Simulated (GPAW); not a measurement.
## Several settings converged on InN (zincblende with one atom displaced, hence R3m; 2 atoms in the cell)

```
InN
1.0
    0.00000     2.47755     2.47755
    2.47755     0.00000     2.47755
    2.47755     2.47755     0.00000
In N
1 1
Cartesian
  0.02887   0.02887   0.02887
  1.23877   1.23877   1.23877
```

Base method: LDA (Perdew-Wang 92), LCAO dzp, GPAW PAW datasets LDA (gpaw-data 1.0.1) (GPAW).

Base settings: mode = lcao; h = 0.18 Å; basis = dzp; xc = LDA; kpts = 3 3 3; mesh shift (steps) = 0 0 0; occupations.name = fermi-dirac; occupations.width = 0.02 eV; convergence.density = 1e-05 e/electron; convergence.energy = 1e-05 eV/electron.

Core times come from one kind of shared machine, to one figure; runs under 30 s give none.

**The real-space grid spacing h**

The second cell is the first with its lattice scaled by 0.98.

The mesh stays at the base's, so the ladder's end is converged at best in this setting alone.

Only quantities that move along the ladder and can be compared are tabulated.

```csv
h,free energy less the last step's (meV/atom),energy of the compressed cell less the first (meV/atom),largest difference of a force vector from the last step's (eV/Å),core time / last (rough)
0.215 Å,900.16,-32.24,0.025,–
0.164 Å,216.08,13.78,0.015,0.3
0.136 Å,48.37,30.29,0.003,0.5
0.116 Å,0.00,35.12,0.000,1
```

Coarsest h that holds the free energy within 5 meV/atom: not settled: the last two steps still differ by 48 meV/atom, over half the tolerance, so the ladder does not show it.

Coarsest h that holds the energy of the compressed cell less the first within 2 meV/atom: not settled: the last two steps still differ by 4.8 meV/atom, over half the tolerance, so the ladder does not show it.

Coarsest h that holds the forces within 0.02 eV/Å of the last step, with all finer ones: 0.164 Å, at about 0.3 of the last step's time; the step before is off by 0.025 eV/Å.

**The setting basis**

Moved along: basis.

The second cell is the first with its lattice scaled by 0.98.

The mesh stays at the base's, so the ladder's end is converged at best in this setting alone.

The sets are ordered by size and need not be nested.

Only quantities that move along the ladder and can be compared are tabulated.

```csv
basis (functions),free energy less the last step's (meV/atom),energy of the compressed cell less the first (meV/atom),largest difference of a force vector from the last step's (eV/Å)
sz(dzp) (13),389.71,23.38,0.073
szp(dzp) (23),128.67,12.26,0.010
dz(dzp) (26),82.98,8.58,0.024
dzp (36),0.00,13.78,0.000
```

Coarsest basis (functions) that holds the energy of the compressed cell less the first within 2 meV/atom: not settled: the last two steps still differ by 5.2 meV/atom, over half the tolerance, so the ladder does not show it.

Coarsest basis (functions) that holds the forces within 0.02 eV/Å: not settled: the last two steps still differ by 0.024 eV/Å, over half the tolerance, so the ladder does not show it.

Coarsest basis (functions) that holds the free energy within 5 meV/atom: not settled: the last two steps still differ by 83 meV/atom, over half the tolerance, so the ladder does not show it.

On the base run: the starting cell has typed, rounded lattice constants, without a prior relaxation at this level. Its lattice was rescaled by up to half a per cent. One atom was moved a little off its site on purpose. Values carry the incompleteness of an atom-centred basis. The run gives no clean gap (levels at the Fermi energy touch, overlap or are partly filled at this smearing), which alone does not show that the compound is a metal. Without a gap this mesh is coarse (it stands for a supercell whose shortest vector is 11 Å).

Left out of this page: 1 run of the series unsound by tests on forces, stress, charge or solver warnings; 11 runs of the series outside the window shown, repeating another row's setting, or not comparable.
